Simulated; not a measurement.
# AlN under a change: uniaxial strain ε_xx = −2.40 %

Consider AlN in the wurtzite structure (space group P6_3mc, No. 186; a = 3.114 Å, c = 4.983 Å). Axes: x lies along a and z along c of the hexagonal cell.

Perturbation: the cell is compressed by 2.40 % along x with no lateral relaxation, atoms relaxed at fixed cell.

All numbers come from plane-wave PAW DFT at the PBEsol level (unnamed code 420 eV), spin-orbit coupling left out. Settings: 12×12×7 k-points, 0.05 eV Fermi–Dirac smearing.

```json
[
 {"quantity": "space group", "base": "P6_3mc (No. 186)", "changed": "Cmc2_1 (No. 36)", "shift": "–"},
 {"quantity": "shortest interatomic distance", "base": "189.1 pm", "changed": "187.3 pm", "shift": "-1.89 pm"},
 {"quantity": "energy relative to the base (free energy F)", "base": "0 meV/atom", "changed": "+7.4 meV/atom", "shift": "+7.4 meV/atom"},
 {"quantity": "pressure (mean of the normal stresses, compression positive)", "base": "0.01 GPa", "changed": "5.24 GPa", "shift": "+5.236 GPa"},
 {"quantity": "band gap", "base": "4.09 eV", "changed": "4.36 eV", "shift": "+0.27 eV"},
 {"quantity": "gap character", "base": "direct at Γ", "changed": "direct at Γ", "shift": "–"},
 {"quantity": "electron mass", "base": "–", "changed": "0.29 mₑ along z, 0.31 mₑ across (at Γ)", "shift": "–"},
 {"quantity": "valence-band top at Γ (three highest levels, from the VBM)", "base": "0.00, -0.22, -0.22 eV", "changed": "0.00, -0.03, -0.20 eV", "shift": "–"},
 {"quantity": "largest internal atomic displacement", "base": "–", "changed": "0.014 Å", "shift": "–"},
 {"quantity": "stress (xx, yy, zz, yz, xz, xy; compression positive)", "base": "–", "changed": "(9.62, 3.43, 2.68, 0.00, 0.00, 0.00) GPa", "shift": "–"}
]
```

Masses are band curvatures over ±0.01 Å⁻¹ around the edge. No phonon test of stability was made. k-point labels follow each cell's own Brillouin zone.
